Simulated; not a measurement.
Base system: SnSe$_{2}$ in the CdI2 type structure (space group P-3m1, No. 164; a = 3.840 Å, c = 6.007 Å; layered, stacked along the Cartesian z axis). Axes: x lies along a and z along c of the hexagonal cell.

Computed with PBE-D3(BJ), no spin-orbit coupling.

Base values:

```
Quantity                Value
-------------------  --------
Pressure             0.00 GPa
Smallest direct gap   0.82 eV
Band gap              0.36 eV
```

Now apply this change: uniaxial strain ε_xx = +3.00 %, all other strain components held at zero; the atoms relax in the strained cell.

Estimate the effect on the pressure.

The pressure (mean of the normal stresses, compression positive) goes from zero to -1.36 GPa.

What happens to the energy relative to the base?

The energy rises by 6.8 meV/atom.

What happens to the smallest direct gap?

The smallest direct gap decreases by 0.255 eV, from 0.82 eV to 0.57 eV.

What happens to the band gap?

The band gap falls by 0.14 eV to 0.22 eV.

Stability against distortions was not tested. A zero or small gap of SnSe2 under uniaxial strain ε_xx = +3.00 % can be the functional's error rather than a property of the material.
